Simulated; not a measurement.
A structure of Ag(In,Ga)Se2 alloy cell Ag4GaIn3Se8 (chalcopyrite start) off equilibrium:

```xyz
16
Lattice="6.1611 0.0000 0.0000 0.0000 6.1611 0.0000 0.0000 0.0000 11.8736" Properties=species:S:1:pos:R:3 pbc="T T T"
Ag     0.0000     0.0000     0.0561
Ag     3.0805     3.0805     5.8807
Ag     0.0000     3.0805     2.9684
Ag     3.0805     0.0000     8.9052
In     0.0000     0.0000     5.8728
In     3.0805     3.0805     0.0640
Ga     3.0805     0.0000     2.9684
In     0.0000     3.0805     8.9052
Se     1.5202     1.5415     7.3891
Se     4.5232     4.7135     1.6044
Se     4.6220     1.5603    10.4213
Se     1.6330     4.7184     4.3324
Se     1.6379     1.4475     1.6044
Se     4.6409     4.6196     7.3891
Se     4.5281     1.4426     4.3324
Se     1.5391     4.6007    10.4213
```

Computed with PBE (plane waves to 420 eV, PAW). No spin–orbit coupling. Its k-point mesh 4×4×2, Fermi–Dirac width 0.01 eV.

**Question.** What forces act on the atoms (eV/Å, in the order given), and what is the pressure?

**Answer.** 
```csv
atom,Fx,Fy,Fz
Ag1,0.000,0.000,0.059
Ag2,0.000,0.000,-0.059
Ag3,0.000,0.000,0.000
Ag4,0.000,0.000,0.000
In5,0.000,0.000,-0.156
In6,0.000,0.000,0.156
Ga7,0.000,0.000,0.000
In8,0.000,0.000,0.000
Se9,-0.034,0.023,-0.010
Se10,0.007,-0.110,-0.140
Se11,0.023,0.034,0.010
Se12,-0.110,-0.007,0.140
Se13,-0.007,0.110,-0.140
Se14,0.034,-0.023,-0.010
Se15,0.110,0.007,0.140
Se16,-0.023,-0.034,0.010
```

Pressure: -0.06 GPa.
